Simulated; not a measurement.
# Migration barriers: interstitial H in amorphous Hf10Si10O40 (a melt-quenched model of 60 atoms), charge state +1

Defect: interstitial H in amorphous Hf10Si10O40 (a melt-quenched model of 60 atoms), charge state +1. These are PBE, PAW (plane waves to 420 eV) values and carry that method's errors.

Cell of 60 host sites held at the glass model's own volume; the Γ point alone; Fermi-Dirac width 0.01 eV, spin-restricted; finite-size errors left in. No zero-point or tunnelling terms. Spin-orbit coupling is left out. This is one neighbourhood of one small, fast-quenched model, and the added charge may sit on a native defect of the glass. The charge state is imposed; whether it is stable for some Fermi level was not computed. Sites that were not tried may lie lower.

Barriers: single points on a 2×2×2 k-point mesh shifted by half a step at the bands' geometries.

```tsv
Route	Start site over the lowest site run (eV)	Hop (Å)	Forward barrier (eV)	Backward barrier (eV)	Neighbours at the start	Neighbours at the saddle	Saddle order	Forward, on the band's own sampling (eV)
a concerted move, in which H travels most	0.14	2.96	0.94	1.08	O at 0.98 Å	Hf at 2.16; O at 1.14, O at 1.37 Å	not checked	0.94
```

Paths come from climbing-image nudged elastic band runs.   A further band (a concerted move, in which H travels most, 3.35 Å) gave 0.84 eV forward on its own sampling, 0.84 eV above the lowest site run, but much of the cell moves along it, so it is not taken as a result. A further band (a concerted move, in which H travels most, 3.61 Å) gave 1.09 eV forward on its own sampling, 1.09 eV above the lowest site run, but the program raised a doubt about an end point of the band, so it is not taken as a result. 1 more band(s) gave no usable saddle point.

The whole set of runs took around 5 core-hours (rough).
